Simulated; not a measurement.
Start of a relaxation of rock-salt ZrC (0 0 1) on alpha cristobalite (0 0 1) (film strained to the substrate, faces as cut), prepared with a machine-learned potential:

```xyz
88
Lattice="7.1885 0.0000 0.0782 0.0000 7.1885 0.0015 0.2697 3.0029 24.1641" Properties=species:S:1:pos:R:3 pbc="T T T"
Si     1.6777     7.1427     5.2353
Si     5.5973     3.4898     4.8083
Si     5.6640     6.8692     1.2822
Si     2.7979     3.2072     1.6870
Si     3.8385     5.6776     3.3679
Si     0.2610     1.6268     2.9806
Si     3.7034     1.8050     6.6999
Si     0.0448     4.9601     6.9504
O      2.3287     8.3143     6.1512
O      6.6701     3.8647     5.9664
O      2.8546     6.3742     4.4364
O      6.3576     2.6839     3.6095
O      4.4647     6.8713     2.4270
O      1.6286     2.3553     2.4483
O      4.9821     4.8616     4.1833
O      0.6297     0.5938     4.1673
O      4.1764     2.4358     1.3783
O      6.2649     5.3542     1.2598
O      4.4111     2.5756     5.4489
O      0.8564     6.1178     6.1622
O      4.7180     7.8618     7.2765
O      1.0316     4.2100     7.9854
O      2.9663     4.6418     2.4446
O      6.8643     0.7776     1.7619
Si     1.5001     7.1402    12.4996
Si     5.5899     3.4844    11.9610
Si     5.4319     7.0112     8.4646
Si     2.1662     3.4651     8.8630
Si     3.7170     5.6262    10.6860
Si     0.0876     1.5509    10.1958
Si     3.6696     8.9254    13.8471
Si     0.8450     4.3792    13.8203
O      2.0898     8.4359    13.3789
O      6.9148     3.6871    12.9146
O      2.7002     6.4206    11.6858
O      6.1181     2.6377    10.6718
O      4.3650     6.7125     9.6609
O      1.4645     2.2878     9.7481
O      4.9502     4.9068    11.4940
O      0.4025     7.7741    11.4813
O      3.3171     2.8390     7.8952
O      5.9789     5.6094     7.8421
O      4.4300     2.6322    12.7129
O      0.6475     6.0770    13.4789
O      4.4616     7.4911    13.9208
O      2.4497     4.2096    13.6920
O      2.8732     4.5051     9.8809
O      6.7030     0.6575     9.0488
C      7.1717     5.9267    18.4156
C      4.3038     7.3779    18.4314
C      5.7362     3.0582    18.4142
C      2.8466     4.4718    18.3104
C      1.4432     8.8330    18.2818
C      6.5069     8.1264    16.1257
C      3.6217     2.3193    15.6533
C      5.0702     5.1774    16.0700
C      2.1825     6.6567    16.0617
C      0.6546     3.8404    15.6130
C      7.0950     5.8941    23.2249
C      4.2065     7.3864    23.2227
C      5.6329     3.0591    23.6256
C      2.7663     4.4944    23.1939
C      1.3588     8.8217    23.0978
C      6.4234     8.1028    20.8845
C      3.5593     9.5291    20.8252
C      4.9657     5.1987    20.8961
C      2.0991     6.6493    20.8036
C      0.6515     3.7758    20.7940
Zr     6.4579     8.0983    18.4532
Zr     3.5892     9.5257    18.3991
Zr     4.9990     5.2021    18.4175
Zr     2.1537     6.6434    18.3673
Zr     0.6994     3.7837    18.3545
Zr     7.1990     6.0237    16.0611
Zr     4.3740     7.2896    15.9829
Zr     5.7572     3.0504    15.9920
Zr     2.9275     4.5186    15.8108
Zr     1.4484     8.7839    15.9064
Zr     6.4179     8.0158    23.3576
Zr     3.4704     9.5111    23.2331
Zr     4.9000     5.2450    23.4697
Zr     2.0526     6.6575    23.1204
Zr     0.6538     3.7841    23.2640
Zr     7.1059     5.9203    20.8775
Zr     4.2810     7.3598    20.8581
Zr     5.6990     3.0644    20.9177
Zr     2.8245     4.4897    20.8201
Zr     1.3801     8.8164    20.7769
```

Level of theory: PBE (plane waves to 420 eV, PAW). Scalar-relativistic, without spin–orbit coupling; the runs are not spin-polarised. Its k-point mesh 4×4×1, Fermi–Dirac width 0.05 eV.

Held fixed: cell quantities a, b, gamma; free forces relaxed under 0.04 eV/Å.

Task: What does it relax into, and how much energy is released?

Result: The energy falls by 1.873 eV, and the end has space group P1.

```xyz
88
Lattice="7.1865 -0.0006 0.1871 -0.0014 7.1881 0.0763 0.6431 3.2542 23.4637" Properties=species:S:1:pos:R:3 pbc="T T T"
Si     1.9569     7.3931     5.0187
Si     6.0389     3.6170     4.7531
Si     5.6834     6.9187     1.5247
Si     3.2356     3.5084     1.4843
Si     4.0896     5.7152     3.5613
Si     0.6198     1.8755     2.5352
Si     3.9636     1.9816     6.4891
Si     0.3207     5.2888     6.6842
O      2.5756     8.5805     5.9437
O      7.1255     4.0273     5.9036
O      3.0778     6.2633     4.6991
O      6.7929     2.8306     3.5426
O      4.5621     7.0347     2.7103
O      1.6343     2.8607     1.6328
O      5.3547     5.0082     4.2774
O      1.4188     0.8989     3.5628
O      4.2809     2.2934     1.5528
O      6.1768     5.3657     1.5789
O      4.8625     2.6558     5.3205
O      0.7767     6.6092     5.8265
O      4.8355     7.9497     7.1715
O      1.4912     4.7631     7.6879
O      3.2574     4.6626     2.6292
O      6.9812     0.8226     1.6954
Si     1.6040     7.3150    12.2390
Si     5.7444     3.6588    11.7352
Si     5.5966     7.1385     8.3426
Si     2.4171     3.7364     8.5522
Si     3.8805     5.7596    10.5473
Si     0.2586     1.7850     9.8199
Si     3.8186     9.0244    13.5207
Si     1.0195     4.5078    13.4592
O      2.1906     8.5858    13.1761
O      6.9589     3.7607    12.8617
O      2.8080     6.5913    11.4441
O      6.3754     2.9487    10.4178
O      4.5080     6.8315     9.5029
O      1.5835     2.5076     9.2240
O      5.1367     5.1215    11.3823
O      0.5905     8.0279    11.1884
O      3.5844     3.0982     7.6123
O      6.2047     5.7450     7.7479
O      4.5455     2.7408    12.3106
O      0.7497     6.1872    13.1424
O      4.5972     7.6052    13.5461
O      2.6022     4.3253    13.2530
O      3.1022     4.5678     9.7649
O      6.8227     0.8526     8.8405
C      7.3741     6.0347    18.0681
C      4.4938     7.4796    18.0814
C      5.9262     3.1626    17.9693
C      3.0519     4.5733    17.9161
C      1.6411     8.9347    17.9090
C      6.7362     8.2421    15.8028
C      3.8558     2.4436    15.2722
C      5.2784     5.3149    15.7056
C      2.4022     6.7765    15.6824
C      0.9042     3.9749    15.3024
C      7.2462     5.9957    22.7557
C      4.2457     7.4253    23.1569
C      5.8253     3.1424    23.0670
C      2.9362     4.5207    22.6154
C      1.5324     8.8776    22.6183
C      6.5668     8.1819    20.4914
C      3.7358     9.5959    20.4405
C      5.1487     5.2961    20.4197
C      2.2819     6.7341    20.3584
C      0.8221     3.8540    20.2467
Zr     6.6392     8.2006    18.1012
Zr     3.7639     9.6270    18.0092
Zr     5.2055     5.3083    18.0138
Zr     2.3521     6.7482    17.9494
Zr     0.9193     3.8923    17.8954
Zr     7.4323     6.1296    15.7976
Zr     4.6024     7.4234    15.5746
Zr     6.0016     3.1953    15.6688
Zr     3.1421     4.6452    15.3490
Zr     1.6633     8.8958    15.5707
Zr     6.5716     8.1190    23.0688
Zr     3.6185     9.5837    22.7230
Zr     5.0983     5.2560    22.9357
Zr     2.1572     6.6957    22.6572
Zr     0.8457     3.8616    22.5843
Zr     7.2818     6.0176    20.4725
Zr     4.4345     7.4429    20.3737
Zr     5.8775     3.1294    20.3968
Zr     3.0179     4.5839    20.3174
Zr     1.5393     8.8818    20.3302
```
